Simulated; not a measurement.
**A computed series for Sn: pressure series**

Consider Sn in the diamond structure (space group Fd-3m, No. 227; a = 6.656 Å).

Cell and atoms are relaxed at each pressure.

Levels (PAW, earlier PAW set): PBE (420 eV, no spin-orbit coupling); r2SCAN (500 eV, no SOC).

The base cell above is that of PBE; each level relaxes its own structures.

| case | lattice parameter a, PBE | lattice parameter a, r2SCAN |
|---|---|---|
| pressure −2 GPa | 6.804 Å | 6.687 Å |
| pressure −1 GPa | 6.724 Å | (withheld) |
| pressure 3 GPa | 6.501 Å | (withheld) |
| pressure 7 GPa | 6.354 Å | (withheld) |
| pressure 15 GPa | 6.152 Å | 6.122 Å |
| pressure 30 GPa | 5.913 Å | 5.896 Å |
| pressure 50 GPa | 5.708 Å | 5.698 Å |
| pressure 75 GPa | 5.530 Å | (withheld) |
| pressure 100 GPa | 5.398 Å | 5.396 Å |

Q: Some entries are withheld; estimate them.

A: 
- pressure −1 GPa, lattice parameter a, r2SCAN: 6.623 Å
- pressure 3 GPa, lattice parameter a, r2SCAN: 6.437 Å
- pressure 7 GPa, lattice parameter a, r2SCAN: 6.307 Å
- pressure 75 GPa, lattice parameter a, r2SCAN: 5.526 Å

PBE lies above r2SCAN in every row, by 0.002 Å to 0.116 Å. They put the cases in the same order.

Load acts through the strain it causes; cell and atoms are relaxed under it. No phonon test of stability was made. Diamond-structure (grey) tin turns to denser white tin on warming even at ambient pressure, and compression favours the denser phases further; those were not computed, so the compressed cells here are hypothetical.
